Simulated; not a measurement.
**Cs2SnI6: response to strain**

Base system: Cs2SnI6 (space group Fm-3m, No. 225; a = 11.550 Å). Axes: x, y, z lie along the cube axes.

Strains are applied to the cell and any free atomic positions relax; under biaxial strain the out-of-plane vector relaxes too.

The values are results of PBEsol, no spin-orbit coupling, not measurements.

Notes on the quantities. energy relative to the base: free energy F.

| variant | energy relative to the base | shortest interatomic distance | space group |
|---|---|---|---|
| base | 0 meV/atom | 2.870 Å | Fm-3m (No. 225) |
| biaxial strain −3.75 %, plane normal [111], relaxed out of plane | +12 meV/atom | 2.857 Å | R-3m (No. 166) |
| uniaxial strain ε_yy = +0.36 % | 0.0 meV/atom | 2.870 Å | I4/mmm (No. 139) |
| uniaxial strain ε_zz = −0.80 % | +0.2 meV/atom | 2.866 Å | I4/mmm (No. 139) |
| tensor shear ε_xy = −2.97 % | +3.8 meV/atom | 2.867 Å | Immm (No. 71) |
| tensor shear ε_xy = −3.54 % | +5.4 meV/atom | 2.866 Å | Immm (No. 71) |

No phonon test of stability was made. All final runs are without spin polarisation.
